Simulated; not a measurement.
System: interstitial H in Al2ZnSe4 (I-4) (charge state +1). Calculation: PBE, PAW (plane waves to 420 eV).

Cell of 56 host sites held at the relaxed PBE lattice; the Γ point alone; Fermi-Dirac width 0.01 eV, spin-restricted; finite-size errors left in. Energies are static. The charge state is imposed; whether it is stable for some Fermi level was not computed. Sites that were not tried may lie lower.

One image of a converged migration path:

```
CELL_PARAMETERS angstrom
     11.25226     0.00000     0.00000
      0.00000    11.25226     0.00000
      0.00000     0.00000    10.98356
ATOMIC_POSITIONS crystal
  Al 0.24830 0.00023 0.24617
  Al 0.24976 0.50163 0.24903
  Al 0.74395 0.99066 0.26142
  Al 0.74963 0.50462 0.25094
  Al 0.25036 0.25234 0.99851
  Al 0.25257 0.74921 0.99735
  Al 0.74853 0.26374 0.99857
  Al 0.75014 0.75037 0.99838
  Zn 0.01225 0.98841 0.98872
  Zn 0.00215 0.50530 0.99951
  Zn 0.49877 0.00277 0.99967
  Zn 0.49964 0.50198 0.99865
  Se 0.37355 0.13268 0.13089
  Se 0.37615 0.63172 0.13099
  Se 0.87461 0.11494 0.12809
  Se 0.87525 0.63361 0.13094
  Se 0.38112 0.37586 0.36630
  Se 0.37787 0.87791 0.36791
  Se 0.87901 0.37673 0.36747
  Se 0.88062 0.86974 0.37129
  Se 0.12451 0.37124 0.12931
  Se 0.12535 0.86484 0.13069
  Se 0.62427 0.37150 0.13466
  Se 0.62472 0.87066 0.12913
  Se 0.11369 0.12491 0.36489
  Se 0.11837 0.62614 0.36732
  Se 0.61786 0.12631 0.36762
  Se 0.61678 0.62775 0.36837
  Al 0.99888 0.24971 0.74784
  Al 0.00013 0.75098 0.74736
  Al 0.50135 0.25151 0.74991
  Al 0.49889 0.75153 0.74894
  Al 0.99643 0.99923 0.50106
  Al 0.99927 0.50163 0.49884
  Al 0.49714 0.00180 0.49989
  Al 0.49862 0.50145 0.49969
  Zn 0.24978 0.25650 0.49928
  Zn 0.24891 0.75069 0.49909
  Zn 0.74829 0.25249 0.49980
  Zn 0.74610 0.74829 0.50387
  Se 0.12338 0.38227 0.63109
  Se 0.12506 0.88331 0.63043
  Se 0.62506 0.38296 0.63105
  Se 0.62323 0.88366 0.63142
  Se 0.13213 0.12670 0.86603
  Se 0.13190 0.62631 0.86547
  Se 0.63510 0.12836 0.87296
  Se 0.63060 0.62623 0.86708
  Se 0.37367 0.12238 0.63070
  Se 0.37350 0.62042 0.63092
  Se 0.87181 0.12002 0.63086
  Se 0.87418 0.61858 0.63210
  Se 0.36993 0.37644 0.86745
  Se 0.36922 0.87774 0.86763
  Se 0.87183 0.37878 0.86809
  Se 0.86799 0.87649 0.86525
  H  0.96720 0.15568 0.22365
```
Cell charge +1.

Which atoms (counted from 1) feel the largest forces?


```tsv
atom	element	Fx	Fy	Fz (eV/Å)
57	H	-0.22	0.10	-0.20
15	Se	-0.05	-0.06	-0.06
25	Se	0.06	0.01	0.06
```
